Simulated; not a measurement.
The parent structure is MoSi$_{2}$ (space group I4/mmm, No. 139; a = 3.217 Å, c = 7.875 Å; relaxed with 0.1 eV smearing). Axes: x, y, z lie along a, b, c of the conventional cell.

The values are results of PBE, scalar-relativistic without spin-orbit coupling, not measurements.

Strains are applied to the cell and any free atomic positions relax.

One change was made to it. Results:

```json
[
 {"quantity": "energy relative to the base (free energy F)", "base": "0 meV/atom", "after": "+3.6 meV/atom"},
 {"quantity": "band gap", "base": "zero", "after": "zero"},
 {"quantity": "shortest interatomic distance", "base": "2.597 Å", "after": "2.595 Å"},
 {"quantity": "pressure (mean of the normal stresses, compression positive)", "base": "0.0 GPa", "after": "-2.8 GPa"}
]
```

Q: Which of these changes matches the shifts?
(A) uniaxial strain ε_xx = +3.00 %
(B) uniaxial strain ε_xx = +2.50 %
(C) uniaxial strain ε_xx = +1.50 %

A: C, uniaxial strain ε_xx = +1.50 %. For comparison, the energy relative to the base in the other runs: uniaxial strain ε_xx = +2.50 % gives +9.9 meV/atom; uniaxial strain ε_xx = +3.00 % gives +14 meV/atom.

Whether these cells are dynamically stable was not tested. The final runs are not spin-polarised.
